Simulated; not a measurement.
RbCl: uniaxial strain ε_zz = +2.85 %

The parent structure is RbCl in the rock salt structure (space group Fm-3m, No. 225; a = 6.614 Å). Axes: x, y, z lie along the cube axes.

Modification: uniaxial strain ε_zz = +2.85 %, all other strain components held at zero, atoms relaxed at fixed cell.

Computed with an electronic-structure code, r2SCAN, PAW, cutoff 500 eV, no spin-orbit coupling. Settings: 9×9×9 k-points, 0.05 eV Fermi–Dirac smearing.

| quantity | base | changed | shift |
|---|---|---|---|
| volume per atom | 36.16 Å³ | 37.19 Å³ | +1.03 Å³ |
| space group | Fm-3m (No. 225) | I4/mmm (No. 139) | – |
| energy relative to the base (free energy F) | 0 meV/atom | +3.2 meV/atom | +3.2 meV/atom |
| band gap | 5.55 eV | 5.45 eV | -0.10 eV |
| gap character | direct at Γ | direct at Γ | – |
| electron mass | 0.43 mₑ (at Γ) | 0.42 mₑ along z, 0.45 mₑ across (at Γ) | – |
| valence-band top at Γ (three highest levels, from the VBM) | 0.00, 0.00, 0.00 eV | 0.00, 0.00, -0.03 eV | – |
| valley order (the lowest conduction-band minima on the path, energy above the VBM, named in the base's zone) | Γ 5.55 eV; X along ⟨100⟩ 6.67 eV | Γ 5.45 eV; X along [100] 6.66 eV; X along [001] 6.71 eV | – |
| stress (xx, yy, zz, yz, xz, xy; compression positive) | – | (-0.13, -0.13, -0.93, 0.00, 0.00, 0.00) GPa | – |

Final structure:

```
RbCl
1.0
    0.00000     3.30692     3.40117
    3.30692     0.00000     3.40117
    3.30692     3.30692     0.00000
Cl Rb
1 1
Cartesian
  0.00000   0.00000   0.00000
  3.30692   3.30692   3.40117
```

Effective masses come from finite differences of ±0.01 Å⁻¹. Stability against distortions was not tested. k-point labels follow each cell's own Brillouin zone.
